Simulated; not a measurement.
Substrate model: alpha-Al2O3(0001), fully hydroxylated, (sqrt3 x sqrt3)R30 cell, 3 oxygen layers, lowest OH layer fixed; cell 8.3 x 8.3 Å at 120°; about 4 Å thick over the host's atoms, 18 atoms held. Calculation: PBE-D3(BJ) (plane waves to 420 eV, PAW). Sampling: 1x1x1 k points. Some slab states were started with spin and the others were run without it. No Hubbard U. A thicker slab, a larger cell or a denser mesh can move such energies by a tenth of an eV or more. All energies are electronic energies at 0 K, without vibrations. Each state was relaxed from one prepared geometry.

One MoCl5 a cell is brought to alpha-Al2O3(0001). Relaxed result near the molecule:

```csv
atom,x (Å),y (Å),z (Å)
O(1),-1.679,2.827,6.171
O(2),-4.085,-1.321,6.174
O(3),-3.902,4.158,6.124
H(48),-6.205,4.973,7.067
H(50),-3.112,-1.309,6.244
H(51),-3.628,4.286,7.042
H(52),-5.999,0.115,7.039
H(53),-1.353,0.359,7.091
H(56),-6.942,2.833,7.073
Mo(a0),-3.926,1.357,9.622
Cl(a1),-1.783,1.903,9.066
Cl(a2),-6.167,0.936,9.210
Cl(a3),-3.839,1.295,11.826
Cl(a4),-4.482,3.551,9.137
Cl(a5),-3.482,-0.771,9.022
```

What is the adsorption energy against the free MoCl5 and the slab before, and how much of it is dispersion?

-0.81 eV (negative: bound); the D3 term gives -0.90 eV of it, the free MoCl5 being spin-polarised. Mo(V) has one unpaired d electron, and it isn't known whether the adsorbed state was run with spin: if it wasn't, the binding comes out too weak. Its closest contacts to the rest of the cell: Cl(a2)...H(52) 2.33 Å, Cl(a4)...H(51) 2.38 Å, Cl(a1)...H(53) 2.54 Å.

Here MoCl5 is the monomer.
